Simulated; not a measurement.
MgSe: alloy series

The parent structure is MgSe in the rock salt structure (space group Fm-3m, No. 225; a = 5.472 Å).

The other end (x = 1) is CaSe in the rock salt structure (space group Fm-3m, No. 225): 26.12 Å³/atom, gap 2.52 eV.

Ca replaces a fraction x of Mg; each row is one arrangement (x, atoms in the cell, starting space group or random), fully relaxed.

Computed with plane-wave PAW DFT at the r2SCAN level (unnamed code 500 eV), no SOC.

Notes on the quantities. bowing parameter b of this ordering: Eg = [1−x] Eg[0] + x Eg[1] − b x [1−x]; gap character: in this cell's own zone, which can be folded.

```csv
variant,mixing energy,bowing parameter b of this ordering,gap character,density
base,–,–,–,4.19 g/cm³
"x(Ca) = 0.333, 6 atoms, I4/mmm",+44 meV/atom,-1.4 eV,"indirect, Γ → X",4.00 g/cm³
"x(Ca) = 0.5, 8 atoms, I4_1/amd",…,-2.0 eV,"indirect, Γ → M",3.94 g/cm³
"x(Ca) = 0.5, 8 atoms, Pmmn",+27 meV/atom,-1.5 eV,"indirect, Γ → X",3.96 g/cm³
"x(Ca) = 0.5, 8 atoms, P4/nmm",…,0.0 eV,direct at Γ,3.93 g/cm³
"x(Ca) = 0.667, 6 atoms, I4/mmm",+42 meV/atom,-0.5 eV,"indirect, Γ → M",3.87 g/cm³
"x(Ca) = 0.75, 8 atoms, Cmmm",+27 meV/atom,-0.9 eV,direct at Γ,3.86 g/cm³
"x(Ca) = 0.75, 8 atoms, Pmmm",+29 meV/atom,-0.8 eV,"indirect, Γ → X",3.86 g/cm³
```

### Question
Complete the table.

### Answer

- x(Ca) = 0.5, 8 atoms, I4_1/amd, mixing energy: +37 meV/atom
- x(Ca) = 0.5, 8 atoms, P4/nmm, mixing energy: +38 meV/atom

These are small ordered cells, not random alloys; other orderings at the same x differ. No phonon test of stability was made. Labels are those of the standard path for the cell's own space group.
